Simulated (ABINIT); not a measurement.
# Variants of one calculation on a sheet of ZrSe2 (3 atoms in the cell)

```
ZrSe2
1.0
    3.81260     0.00000     0.00000
   -1.90630     3.30181     0.00000
    0.00000     0.00000    17.09987
Zr Se
1 2
Direct
  0.99352   0.98987   0.50139
  0.34090   0.67284   0.58953
  0.66558   0.33729   0.40908
```

Base run A: PBEsol, PAW (JTH v2.0 PBE PAW, files made for PBE) run with ABINIT 10.0.3, self-consistent single point.

Its settings: pseudos = [Zr.GGA_PBE-JTH.xml, Se.GGA_PBE-JTH.xml]; ecut = 20 Ha; pawecutdg = 40 Ha; pawxcdev = 0; ixc = -116133; occopt = 6; tsmear = 0.2 eV; ngkpt = 4 4 1; nshiftk = 1; shiftk = 0 0 0; potentials = JTH v2.0 PBE PAW; nband = 17; kptopt = 1; nstep = 50; toldfe = 1e-09 Ha; diemac = 20.

The starting cell was generated: these elements placed on a structure prototype, without a prior relaxation; it need not be a known phase or ordering of this composition. Its atoms were displaced at random. The potentials were made for another functional than the one used.

ΔF is the free energy per atom less that of run A. A dash stands where there is no value to compare (another energy zero or no entropy term, no result, no spin, no clean gap, or a mesh too coarse for one). Total energies depend on the potentials, the functional and any Hubbard or dispersion term, so they are compared only between runs that share all of them.

Runs:
- B: tsmear: 0.2 eV → 0.8 eV
- C: toldfe: 1e-09 Ha → 3.7e-14 Ha
- D: ngkpt: 4 4 1 → 3 3 1; shiftk: 0 0 0 → 0.5 0.5 0
- E: nband: 17 → 76
- F: kptopt: 1 → 2
- G: pawecutdg: 40 Ha → 25 Ha
- H: nline: default → 1
- I: diemac: 20 → 30
- J: ixc: -116133 → 23 [Wu-Cohen GGA]

| run | ΔF (meV/atom) | largest force (eV/Å) | k-points | ending |
|---|---|---|---|---|
| A | 0.00 | 0.480 | 10 | converged |
| B | 14.8 | 0.469 | 10 | converged |
| C | – | – | 10 | not converged |
| D | -52.8 | 0.516 | 5 | converged |
| E | 0.00 | 0.480 | 10 | converged |
| F | 0.00 | 0.480 | 10 | converged |
| G | -4.5 | 0.481 | 10 | converged |
| H | 0.00 | 0.480 | 10 | converged |
| I | 0.00 | 0.480 | 10 | converged |
| J | – | 0.482 | 10 | converged |

Run D against A: The free energy falls by 52.8 meV/atom, the largest force goes from 0.480 to 0.516 eV/Å and the gap on the mesh goes from 0.535 to 1.197 eV.

Run I against A: The free energy hardly moves (within 1 meV/atom), the largest force stays at 0.480 eV/Å and the gap on the mesh stays at 0.535 eV.

Run H against A: The free energy hardly moves (within 1 meV/atom), the largest force stays at 0.480 eV/Å and the gap on the mesh stays at 0.535 eV.
